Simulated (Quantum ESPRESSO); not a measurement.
Worked example: self-consistent single point of a (100) slab of Ru (cut from a parent of space group no. 194; 8 atoms in the cell) in Quantum ESPRESSO

Method of the run: PBE, GBRV 1.5 ultrasoft (PBE) pseudopotentials (plane waves; Quantum ESPRESSO 7.5).

The input file:

```fortran
&CONTROL
    calculation = 'scf',
    prefix = 'scf',
    outdir = './tmp/',
    pseudo_dir = './',
    tprnfor = .true.,
    tefield = .true.,
    dipfield = .true.,
/
&SYSTEM
    ibrav = 0,
    nat = 8,
    ntyp = 1,
    ecutwfc = 40,
    ecutrho = 320,
    occupations = 'smearing',
    smearing = 'mp',
    degauss = 0.0099958,
    edir = 3,
    emaxpos = 0.970,
    eopreg = 0.05,
    eamp = 0.0,
/
&ELECTRONS
    conv_thr = 1.0d-9,
    mixing_beta = 0.4,
    mixing_mode = 'local-TF',
/
ATOMIC_SPECIES
Ru   101.0700  ru_pbe_v1.2.uspp.F.UPF
ATOMIC_POSITIONS {angstrom}
Ru    1.757936083    1.051019500    7.000007547
Ru    0.424329583    3.153058500    7.781594407
Ru    0.424329583    1.051019500    9.345008112
Ru    1.757936083    3.153058500   10.126704056
Ru    1.757936083    1.051019500   11.690095944
Ru    0.424329583    3.153058500   12.471704621
Ru    0.424329583    1.051019500   14.035096509
Ru    1.757936083    3.153058500   14.816792453
K_POINTS {automatic}
10 7 1  0 0 0
CELL_PARAMETERS {angstrom}
   2.667213000     0.000000000     0.000000000
   0.000000000     4.204078000     0.000000000
   0.000000000     0.000000000    21.816800000
```

Log, with long lists cut:

```
     Presently no symmetry can be used with electric field
     G-vector sticks info
     --------------------
     sticks:   dense  smooth     PW     G-vecs:    dense   smooth      PW
     Sum        1021     503    159               159759    56287    9759

     bravais-lattice index     =            0
     lattice parameter (alat)  =       5.0403  a.u.
     unit-cell volume          =    1650.8823 (a.u.)^3
     number of atoms/cell      =            8
     number of atomic types    =            1
     number of electrons       =       128.00
     number of Kohn-Sham states=           77
     kinetic-energy cutoff     =      40.0000  Ry
     charge density cutoff     =     320.0000  Ry
     scf convergence threshold =      1.0E-09
     mixing beta               =       0.4000
     number of iterations used =            8  local-TF  mixing
     Exchange-correlation= SLA  PW   PBE  PBE
                           (   1   4   3   4   0   0   0)

     crystal axes: (cart. coord. in units of alat)
               a(1) = (   1.000000   0.000000   0.000000 )
               a(2) = (   0.000000   1.576206   0.000000 )
               a(3) = (   0.000000   0.000000   8.179624 )

     reciprocal axes: (cart. coord. in units 2 pi/alat)
               b(1) = (  1.000000  0.000000  0.000000 )
               b(2) = (  0.000000  0.634435  0.000000 )
               b(3) = (  0.000000  0.000000  0.122255 )

     ./ru_pbe_v1.2.uspp.F.UPF
     Pseudo is Ultrasoft + core correction, Zval = 16.0
     Using radial grid of  967 points,  6 beta functions with:
     Q(r) pseudized with  8 coefficients,  rinner =    1.300   1.300   1.300
                                                       1.300   1.300

     atomic species   valence    mass     pseudopotential
     Ru               16.00   101.07000     Ru( 1.00)

     No symmetry found

   Cartesian axes

     site n.     atom                  positions (alat units)
         1        Ru     tau(   1) = (   0.6590910   0.3940516   2.6244651  )
         2        Ru     tau(   2) = (   0.1590910   1.1821547   2.9175002  )
         3        Ru     tau(   3) = (   0.1590910   0.3940516   3.5036602  )
         4        Ru     tau(   4) = (   0.6590910   1.1821547   3.7967362  )
         5        Ru     tau(   5) = (   0.6590910   0.3940516   4.3828880  )
         6        Ru     tau(   6) = (   0.1590910   1.1821547   4.6759313  )
         7        Ru     tau(   7) = (   0.1590910   0.3940516   5.2620831  )
         8        Ru     tau(   8) = (   0.6590910   1.1821547   5.5551591  )

     number of k points=    36  Methfessel-Paxton smearing, width (Ry)=  0.0100
                       cart. coord. in units 2pi/alat
        k(    1) = (   0.0000000   0.0000000   0.0000000), wk =   0.0285714
        k(    2) = (   0.0000000   0.0906335   0.0000000), wk =   0.0571429
        k(    3) = (   0.0000000   0.1812671   0.0000000), wk =   0.0571429
   [... 33 lines left out ...]

     Dense  grid:   159759 G-vectors     FFT dimensions: (  30,  45, 240)

     Smooth grid:    56287 G-vectors     FFT dimensions: (  24,  32, 180)

     Initial potential from superposition of free atoms

     starting charge     119.9999, renormalised to     128.0000

     negative rho (up, down):  6.235E-01 0.000E+00

     Adding external electric field

     Computed dipole along edir(3) :
        Dipole               -0.0000 Ry au,         -0.0000 Debye
        Dipole field         -0.0000 Ry au,

        Potential amp.        0.0000 Ry
        Total length         39.1664 bohr

     Self-consistent Calculation

     iteration #  1     ecut=    40.00 Ry     beta= 0.40
     Davidson diagonalization with overlap
     ethr =  1.00E-02,  avg # of iterations =  4.5

     negative rho (up, down):  6.043E-01 0.000E+00

     Adding external electric field

     Computed dipole along edir(3) :
        Dipole               -0.0132 Ry au,         -0.0336 Debye
        Dipole field         -0.0001 Ry au,

        Potential amp.        0.0079 Ry
        Total length         39.1664 bohr

     total energy              =   -1554.63137526 Ry
     estimated scf accuracy    <      15.83886185 Ry

     iteration #  2     ecut=    40.00 Ry     beta= 0.40
     Davidson diagonalization with overlap
     ethr =  1.00E-02,  avg # of iterations =  1.0

     negative rho (up, down):  6.100E-01 0.000E+00

     Adding external electric field

     Computed dipole along edir(3) :
        Dipole               -0.0170 Ry au,         -0.0432 Debye
        Dipole field         -0.0001 Ry au,

        Potential amp.        0.0101 Ry
        Total length         39.1664 bohr

     total energy              =   -1552.90509914 Ry
     estimated scf accuracy    <       4.83802351 Ry

     iteration #  3     ecut=    40.00 Ry     beta= 0.40
     Davidson diagonalization with overlap
     ethr =  3.78E-03,  avg # of iterations =  2.5

     negative rho (up, down):  6.146E-01 0.000E+00

     Adding external electric field

     Computed dipole along edir(3) :
        Dipole               -0.0140 Ry au,         -0.0356 Debye
        Dipole field         -0.0001 Ry au,

        Potential amp.        0.0084 Ry
        Total length         39.1664 bohr

     total energy              =   -1553.73272208 Ry
     estimated scf accuracy    <       0.06218155 Ry

   [... 18 blocks of this kind left out ...]

     iteration # 22     ecut=    40.00 Ry     beta= 0.40
     Davidson diagonalization with overlap
     ethr =  8.89E-13,  avg # of iterations =  1.9

     negative rho (up, down):  6.081E-01 0.000E+00

     Adding external electric field

     Computed dipole along edir(3) :
        Dipole                0.0000 Ry au,          0.0000 Debye
        Dipole field          0.0000 Ry au,

        Potential amp.       -0.0000 Ry
        Total length         39.1664 bohr

     total energy              =   -1553.74098189 Ry
     estimated scf accuracy    <          1.8E-09 Ry

     iteration # 23     ecut=    40.00 Ry     beta= 0.40
     Davidson diagonalization with overlap
     ethr =  8.89E-13,  avg # of iterations =  1.7

     negative rho (up, down):  6.081E-01 0.000E+00

     Adding external electric field

     Computed dipole along edir(3) :
        Dipole               -0.0001 Ry au,         -0.0003 Debye
        Dipole field         -0.0000 Ry au,

        Potential amp.        0.0001 Ry
        Total length         39.1664 bohr

     End of self-consistent calculation

          k = 0.0000 0.0000 0.0000 (  6991 PWs)   bands (ev):

   -65.3561 -65.2703 -65.1380 -65.1306 -65.0645 -65.0636 -64.7658 -64.7658
   -35.8705 -35.6752 -35.5569 -35.4045 -35.3940 -35.3240 -35.2127 -35.1319
   -35.1139 -34.9978 -34.9083 -34.8587 -34.8134 -34.8077 -34.7745 -34.7631
   [... 7 lines left out ...]

          k = 0.0000 0.0906 0.0000 (  7012 PWs)   bands (ev):

   -65.3453 -65.2626 -65.1483 -65.1350 -65.0633 -65.0613 -64.7699 -64.7698
   -35.8187 -35.6902 -35.5557 -35.4976 -35.3247 -35.2457 -35.2008 -35.1346
   -35.0991 -34.9857 -34.9273 -34.8471 -34.8294 -34.8220 -34.7685 -34.7558
   [... 7 lines left out ...]

   [... 34 blocks of this kind left out ...]

     the Fermi energy is     7.9970 ev

!    total energy              =   -1553.74098189 Ry
     estimated scf accuracy    <          3.7E-10 Ry
     smearing contrib. (-TS)   =       0.00004416 Ry
     internal energy E=F+TS    =   -1553.74102605 Ry

     The total energy is F=E-TS. E is the sum of the following terms:
     one-electron contribution =  -11943.79489872 Ry
     hartree contribution      =    5992.96848590 Ry
     xc contribution           =    -207.44243127 Ry
     ewald contribution        =    4604.52781803 Ry
     electric field correction =       0.00000000 Ry

     convergence has been achieved in  23 iterations

     negative rho (up, down):  6.081E-01 0.000E+00

     Forces acting on atoms (cartesian axes, Ry/au):

     atom    1 type  1   force =     0.00000006    0.00000000    0.01233956
     atom    2 type  1   force =     0.00000002    0.00000001   -0.01555713
     atom    3 type  1   force =    -0.00000011   -0.00000000   -0.01615806
     atom    4 type  1   force =     0.00000005    0.00000001   -0.01581732
     atom    5 type  1   force =     0.00000006    0.00000000    0.01578991
     atom    6 type  1   force =    -0.00000014   -0.00000000    0.01618160
     atom    7 type  1   force =    -0.00000000   -0.00000001    0.01558516
     atom    8 type  1   force =     0.00000007   -0.00000000   -0.01236371

     Total force =     0.042573     Total SCF correction =     0.000197

   JOB DONE.
```

The run converged in 23 iterations.

The starting cell comes from a database of computed structures (which also holds hypothetical and non-ambient phases and stackings), without a prior relaxation at this level. The slab is cut from that crystal, and its faces are unrelaxed. Its lattice was rescaled in the plane by a random factor within 2.5 % of one. Spin polarisation is off.

Cost on one core of a shared machine: roughly 8 min.
